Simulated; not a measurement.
Step 2 of the relaxation of Li on the Ga site in beta Ga2O3, charge −2: positions (Å) and forces (eV/Å). Computed with PBE, PAW (plane waves to 420 eV). 2×2×2 shifted k-points, no spin polarisation. The relaxation began from host sites, with small random moves. Other starts of this defect can end lower.

```
120
Lattice="12.4550 0.0000 0.0019 0.0000 9.2503 0.0000 -2.7845 0.0000 11.4200" Properties=species:S:1:pos:R:3:forces:R:3 pbc="T T T"
Ga    -0.0223     0.0058     4.5279    0.9617   -0.2229   -0.3765
Li     1.5604     1.5635     1.8253   -0.0373   -0.0770   -0.1782
Ga     3.2388    -0.0156     3.9019   -0.0951    0.5893   -0.5492
Ga     4.8094     1.5275     1.2420   -0.6804    0.3179   -0.6718
Ga     6.2078     1.5376     4.5400   -0.1595    0.0378   -0.2826
Ga     7.7719     0.0012     1.7951   -0.0916   -0.0059    0.0361
Ga     9.5306     1.5396     3.9055   -0.0095   -0.0601   -0.0760
Ga    11.0814     0.0457     1.1511    0.1140   -0.3139    0.5116
O     -1.0204     1.5207     4.2839    0.0623    0.8415    0.0473
O      1.9437    -0.0635     0.6184    0.0090   -0.2940   -0.3618
O      1.3788    -0.0575     3.2802   -0.3238   -0.4984    0.3103
O      3.5357     1.5255     2.5408    0.0011    0.0415    0.6476
O      2.9619     1.5240     5.0895    0.0134    0.1108    0.7524
O      5.8270     0.0023     1.4384    0.3833   -0.3773    0.0730
O      5.2282    -0.0113     4.2663    0.2437   -0.1195    0.0680
O      8.1000     1.5408     0.6193    0.0683    0.0239   -0.0462
O      7.5931     1.5402     3.2259   -0.0463    0.0250   -0.0122
O      9.6714    -0.0130     2.4843   -0.0661   -0.0251    0.0267
O      9.1564    -0.0004     5.0887   -0.0314   -0.0436    0.1199
O     12.0086     1.5438     1.4738   -0.2978    0.5572   -0.1379
Ga    -1.3827     0.0034    10.3079    0.3355   -0.0223    0.4601
Ga     0.1363     1.5240     7.5161   -0.0209    0.0561   -0.0418
Ga     1.8929     0.0081     9.6259   -0.0984    0.0073    0.1834
Ga     3.4357     1.5397     6.8929   -0.1602    0.0046   -0.5355
Ga     4.8422     1.5376    10.2416    0.0093    0.1001    0.0939
Ga     6.3711    -0.0052     7.5005    0.0747    0.0501    0.0250
Ga     8.1502     1.5351     9.6464    0.1695    0.0174    0.1008
Ga     9.6512    -0.0033     6.8861    0.0698    0.0821   -0.0755
O     -2.3695     1.5231     9.9158    0.0147    0.6552    0.0067
O      0.4738    -0.0013     6.3350   -0.0601   -0.0965    0.1458
O     -0.0230    -0.0060     8.9293    0.0164    0.0145   -0.0091
O      2.0646     1.5359     8.1884    0.0179    0.0226    0.0633
O      1.5841     1.5481    10.7836    0.1967   -0.1943    0.5084
O      4.4353    -0.0002     7.1964   -0.0017   -0.1216    0.0248
O      3.8533     0.0007     9.9460    0.0373   -0.1266   -0.0305
O      6.7127     1.5384     6.3270    0.0263    0.0145    0.2202
O      6.2225     1.5432     8.9414   -0.0638   -0.0177   -0.0686
O      8.2853    -0.0039     8.1961   -0.0550   -0.0079   -0.0835
O      7.7645    -0.0163    10.7995   -0.0953   -0.0347   -0.4293
O     10.6497     1.5445     7.1657   -0.0821   -0.1633   -0.0055
Ga     0.0277     3.1003     4.5702    0.2518   -0.5384   -1.2579
Ga     1.5345     4.6022     1.8150    0.0087   -0.8596   -0.4592
Ga     3.2449     3.0589     3.8867    0.0056   -0.3383   -0.3177
Ga     4.8124     4.6160     1.1687   -0.4270    0.0138    0.1699
Ga     6.2249     4.6184     4.5435   -0.1046   -0.0376   -0.0853
Ga     7.7584     3.0808     1.7912   -0.0687   -0.0059    0.1030
Ga     9.5153     4.6202     3.9101    0.1394    0.0186    0.0006
Ga    11.0316     3.0712     1.1679    0.7739   -0.5106    0.2588
O     -0.9984     4.6231     4.2622   -0.2317    0.1275   -0.0011
O      1.9797     3.1230     0.6198   -0.2711    0.7207   -0.5951
O      1.3998     3.1296     3.2670   -0.5881    0.4945    0.5236
O      3.4737     4.6585     2.5160    0.3327   -0.0217   -0.2006
O      2.9559     4.6340     5.1031    0.0878    0.0115    0.2057
O      5.8230     3.0865     1.4396    0.2558    0.0259    0.0527
O      5.2187     3.0891     4.2631    0.2843    0.0165    0.0821
O      8.1120     4.6220     0.6251   -0.0153    0.0631   -0.0995
O      7.5961     4.6263     3.2332   -0.0125   -0.0006   -0.0933
O      9.6769     3.0878     2.4873   -0.4297    0.0816    0.2132
O      9.1677     3.0761     5.0822   -0.0622    0.0803    0.0749
O     12.0082     4.6280     1.4592    0.1280   -0.0964    0.0292
Ga    -1.3428     3.1208    10.2759   -0.0815   -0.8101    1.1467
Ga     0.1426     4.6263     7.5132   -0.0381   -0.1370   -0.0223
Ga     1.8999     3.0677     9.6464   -0.1447    0.1097   -0.0311
Ga     3.4322     4.6244     6.8936   -0.1403   -0.0493   -0.2992
Ga     4.8491     4.6274    10.2458   -0.0355   -0.1347    0.0920
Ga     6.3752     3.0746     7.5127    0.0250    0.0344   -0.0581
Ga     8.1369     4.6221     9.6361    0.1727   -0.0428    0.0778
Ga     9.6526     3.0764     6.8754    0.0234    0.1023    0.0401
O     -2.3702     4.6247     9.9288   -0.3732    0.3019   -0.1626
O      0.4730     3.0751     6.3383    0.1090    0.0537    0.6252
O     -0.0210     3.0845     8.9220    0.2151    0.0006   -0.1950
O      2.0621     4.6201     8.2050    0.0612    0.0749   -0.0953
O      1.5751     4.6281    10.7829    0.1094    0.1075    0.0124
O      4.4300     3.0842     7.1954    0.1128   -0.0366    0.0475
O      3.8483     3.0829     9.9431    0.2094    0.0745    0.0218
O      6.7205     4.6236     6.3364    0.0003   -0.0335    0.1006
O      6.2140     4.6259     8.9347   -0.0157   -0.0038   -0.0135
O      8.2901     3.0865     8.1948   -0.0327   -0.0222   -0.0701
O      7.7772     3.0865    10.7958   -0.1534    0.0619   -0.4068
O     10.6516     4.6216     7.1669   -0.0878    0.0503   -0.0245
Ga     0.0126     6.1673     4.5333    0.1618    0.0024   -0.3719
Ga     1.5081     7.7514     1.7874    0.3630    0.5044    0.0475
Ga     3.2968     6.1609     3.9040   -0.1893   -0.0194   -0.1049
Ga     4.8165     7.7139     1.1750   -0.4458   -0.0135    0.2245
Ga     6.2302     7.7053     4.5408   -0.0918    0.1073   -0.0738
Ga     7.7556     6.1715     1.7943   -0.0212   -0.0866    0.0664
Ga     9.5189     7.7141     3.9149    0.0697   -0.0318   -0.0809
Ga    11.0529     6.1699     1.1784    0.0126    0.1310   -0.0449
O     -1.0076     7.7023     4.2745   -0.2764   -0.1856   -0.0353
O      1.8734     6.1656     0.6303   -0.0337    0.0170    0.0224
O      1.3602     6.1551     3.1958   -0.1268    0.0484    0.4488
O      3.4635     7.6842     2.5240    0.4124   -0.0834   -0.3815
O      2.9740     7.6963     5.0936    0.0079   -0.2121    0.3926
O      5.8195     6.1617     1.4491    0.0738    0.0506    0.0164
O      5.2389     6.1651     4.2573    0.2439   -0.0462    0.0652
O      8.0955     7.7044     0.6219    0.0550    0.0057   -0.0533
O      7.5928     7.7008     3.2198   -0.0096   -0.0023    0.0386
O      9.6733     6.1685     2.4849   -0.1150   -0.0159    0.0864
O      9.1558     6.1656     5.0903   -0.0272   -0.0224   -0.0722
O     12.0353     7.7066     1.4886   -0.5142    0.1409   -0.1806
Ga    -1.3853     6.1736    10.2691   -0.0171    0.0276    0.1818
Ga     0.1357     7.7058     7.5133   -0.0121    0.1683   -0.0706
Ga     1.9103     6.1678     9.6218   -0.1004   -0.0109    0.0856
Ga     3.4312     7.7042     6.8838   -0.0069    0.0552   -0.1513
Ga     4.8532     7.7089    10.2455   -0.0837    0.0682    0.0304
Ga     6.3708     6.1607     7.5068    0.0284    0.0009    0.0015
Ga     8.1367     7.7027     9.6241    0.1455    0.0583    0.1555
Ga     9.6462     6.1642     6.8773    0.1016   -0.0823    0.0404
O     -2.3805     7.7128     9.9338   -0.2644   -0.1823   -0.1273
O      0.4772     6.1645     6.3296    0.0483   -0.0003    0.2287
O     -0.0241     6.1721     8.9349    0.0997   -0.0319   -0.0803
O      2.0671     7.7106     8.1996    0.0500   -0.0808   -0.0732
O      1.5813     7.7048    10.7875    0.1090   -0.0610   -0.0144
O      4.4299     6.1608     7.2009    0.0776    0.1066    0.0257
O      3.8584     6.1672     9.9442    0.0369    0.0058    0.0176
O      6.7202     7.7004     6.3383    0.0033   -0.0119    0.0272
O      6.2131     7.7055     8.9332   -0.0065   -0.0156   -0.0453
O      8.2916     6.1661     8.2006   -0.0782   -0.0253   -0.0746
O      7.7715     6.1658    10.7960   -0.0002    0.0141   -0.0153
O     10.6446     7.7022     7.1699   -0.0212    0.0148    0.0051
```

The cell's energy here lies 0.42 eV above the relaxed end, reached after 6 steps.
